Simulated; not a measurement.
Start from GaP in the zinc blende structure (space group F-43m, No. 216).

```
CELL_PARAMETERS angstrom
      0.00000     2.71928     2.71928
      2.71928     0.00000     2.71928
      2.71928     2.71928     0.00000
ATOMIC_POSITIONS crystal
  Ga 0.00000 0.00000 0.00000
  P  0.25000 0.25000 0.25000
```

Cartesian axes are those of the cell as printed.

Computed with PBEsol (PAW; 420 eV plane waves; spin-orbit coupling left out).

Before the change:

| Item | Value |
|---|---|
| Valence-band top at Γ | 0.00, 0.00, 0.00 eV |

One thing is altered: biaxial strain +1.50 %, plane normal [001], relaxed out of plane (Cartesian); in-plane vectors clamped, the third vector and the atoms free.

Q: How does this affect the out-of-plane strain, energy relative to the base and valence-band top at Γ?

A: The out-of-plane strain amounts to -1.35 %; the energy goes up by 3.9 meV/atom; the valence-band top at Γ (three highest levels, from the VBM) changes from 0.00, 0.00, 0.00 eV to 0.00, -0.15, -0.15 eV.

No phonon test of stability was made.
